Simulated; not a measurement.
Take BaAlGeH (space group P3m1, No. 156; a = 4.346 Å, c = 5.267 Å) as the base.

Level of theory: r2SCAN, scalar-relativistic without spin-orbit coupling.

Base values:

The volume per atom is 21.53 Å³. The c/a ratio is 1.212.

One thing is altered: every Ge is replaced by Cd, then cell and atoms are relaxed.

Tabulated Pauling electronegativity and covalent radius: Ge 2.01, 1.20 Å; Cd 1.69, 1.44 Å.

Task: What happens to the volume per atom and c/a ratio?

Result: The volume per atom goes up by 2.50 Å³ (21.53 Å³ → 24.03 Å³); the c/a ratio drops by 0.246 (1.212 → 0.966).

Whether these cells are dynamically stable was not tested. As relaxed here, BaAlCdH is a hypothetical phase, not in the database extracts checked. All final runs are without spin polarisation. BaAlCdH changed shape or symmetry markedly on relaxing and may have left the parent's structure type.
